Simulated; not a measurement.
Model: Si(111) 1x1 surface, 6 top atoms, 3 bilayers, bottom bilayer H-capped and fixed, every top atom capped by Cl; cell 11.5 x 6.6 Å; about 7 Å thick over the host's atoms, 18 atoms held. All values below come from PBE-D3(BJ) (plane waves to 420 eV, PAW). Sampling: 1x2x1 k points. Some slab states were started with spin and the others were run without it. A thicker slab, a larger cell or a denser mesh can move such energies by a tenth of an eV or more. No zero-point or entropy terms are included. Each state was relaxed from one prepared geometry.

One SiH2 a cell is brought to Si(111):Cl. Relaxed result near the molecule:

```csv
atom,x (Å),y (Å),z (Å)
Cl(14),11.479,0.046,11.581
Cl(31),5.789,3.360,11.580
Cl(46),7.703,0.054,11.574
Cl(47),9.659,3.525,12.310
Si(b0),9.000,2.400,13.941
H(b1),7.513,2.235,13.830
H(b2),9.651,1.050,13.868
```

Task: What is the adsorption energy against the free SiH2 and the slab before, and how much of it is dispersion?

Result: -0.47 eV (negative: bound); the D3 term gives -0.24 eV of it. Bonds to the surface: Cl(47)-Si(b0) 2.09 Å. This is a complex held through Cl, in which SiH2 has not inserted into the Si-Cl bond; the energy is not that of the inserted product.
